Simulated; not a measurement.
A stack in vacuum: 3 layers of InTe, started at antiparallel, shifted by (1/3,2/3) (facing Te atop Te, which symmetry holds and which is mostly a maximum against sliding; InTe a predicted or substrate-bound sheet, here free).

These are PBE+D3(BJ) (plane waves to 420 eV, PAW) values and carry that method's errors. Scalar-relativistic, without spin–orbit coupling; with elements this heavy it can move edges by tenths of an eV. Its k-point mesh 9×9×1, Fermi–Dirac width 0.01 eV. A dipole correction is on.

**Question.** Predict its spacing and gap.

**Answer.** The gap between facing atomic planes comes out as 4.03, 4.03 Å. The step of the vacuum level across the stack (top less bottom) is 0.00 eV and the PBE gap over the mesh and listed points off it is 1.02 eV, indirect (lowest direct gap 1.04 eV). The valence and conduction edges under the vacuum level of the lower face comes out as 5.06 and 4.04 eV.
